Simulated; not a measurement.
**Hg₃S₂F₂ (I2₁3, No. 199, 14 atoms in the cell; start COD 1528807)**

Computed with LDA (PAW).

Run with plane-wave cutoff 520 eV, 6×6×6 k mesh, Fermi–Dirac smearing 0.01 eV, scalar-relativistic PAW data made under PBE.

Cell (relaxed at this level):

```
Hg3F2S2
1.0
   -3.98671     3.98671     3.98671
    3.98671    -3.98671     3.98671
    3.98671     3.98671    -3.98671
F S Hg
4 4 6
Cartesian
  0.27598   0.27598   0.27598
 -0.27598   3.71073   0.27598
  0.27598  -0.27598   3.71073
  3.71073   0.27598  -0.27598
  2.33272   2.33272   2.33272
  1.65399   5.64069  -1.65399
 -1.65399   1.65399   5.64069
  5.64069  -1.65399   1.65399
  2.63414   0.00000   1.99335
  1.35257   0.00000   5.98006
  1.99335   2.63414   0.00000
  5.98006   1.35257   0.00000
  0.00000   1.99335   2.63414
  0.00000   5.98006   1.35257
```

| Quantity | Result |
|---|---|
| band gap | 1.96 eV |
| smallest direct gap on the k points sampled | 2.25 eV |

Note: the relaxation could not lower the start's symmetry, so a distorted cell can lie lower.

Spin–orbit coupling is not included.

Static lattice: no zero-point or thermal effects.
